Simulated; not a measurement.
Start of a relaxation of Al-slab on TiN(111), N-ended-slab (a run towards one local minimum of the spacing) (facing atoms over hollows or bridges; layers strained to one cell):

```yaml
crystal:
  lattice:
    - [3.02495, 0.00000, 0.00000]
    - [-1.51248, 2.61969, 0.00000]
    - [0.00000, 0.00000, 33.87200]
  atoms:
    - { symbol: N, position: [0.33333, 0.66667, 0.26571] }
    - { symbol: Ti, position: [0.66667, 0.33333, 0.30167] }
    - { symbol: N, position: [0.00000, 0.00000, 0.33764] }
    - { symbol: Ti, position: [0.33333, 0.66667, 0.37360] }
    - { symbol: N, position: [0.66667, 0.33333, 0.40957] }
    - { symbol: Ti, position: [0.00000, 0.00000, 0.44553] }
    - { symbol: N, position: [0.33333, 0.66667, 0.48150] }
    - { symbol: Al, position: [0.66667, 0.33333, 0.52873] }
    - { symbol: Al, position: [0.33333, 0.66667, 0.59725] }
    - { symbol: Al, position: [0.00000, 0.00000, 0.66577] }
    - { symbol: Al, position: [0.66667, 0.33333, 0.73429] }
```

Method: PBE+D3(BJ) (plane waves to 420 eV, PAW). No spin–orbit coupling; the runs are not spin-polarised. Its k-point mesh 18×18×1, Fermi–Dirac width 0.05 eV. A dipole correction is on.

Held fixed: the whole cell; x and y of atoms 10, 11 are held; free forces relaxed under 0.012 eV/Å.

**Question.** What does it relax into, and how much energy is released?

**Answer.** The energy falls by 2.306 eV, and the end has space group P3m1, which the start had and the run cannot lower; the largest move of an atom within the cell is 0.651 Å (Al11).

```yaml
crystal:
  lattice:
    - [3.02495, 0.00000, 0.00000]
    - [-1.51248, 2.61969, 0.00000]
    - [0.00000, 0.00000, 33.87200]
  atoms:
    - { symbol: N, position: [0.33333, 0.66667, 0.28022] }
    - { symbol: Ti, position: [0.66667, 0.33333, 0.30246] }
    - { symbol: N, position: [0.00000, 0.00000, 0.34732] }
    - { symbol: Ti, position: [0.33333, 0.66667, 0.38030] }
    - { symbol: N, position: [0.66667, 0.33333, 0.41651] }
    - { symbol: Ti, position: [0.00000, 0.00000, 0.45010] }
    - { symbol: N, position: [0.33333, 0.66667, 0.49193] }
    - { symbol: Al, position: [0.66667, 0.33333, 0.52115] }
    - { symbol: Al, position: [0.33333, 0.66667, 0.58632] }
    - { symbol: Al, position: [0.00000, 0.00000, 0.64985] }
    - { symbol: Al, position: [0.66667, 0.33333, 0.71509] }
```
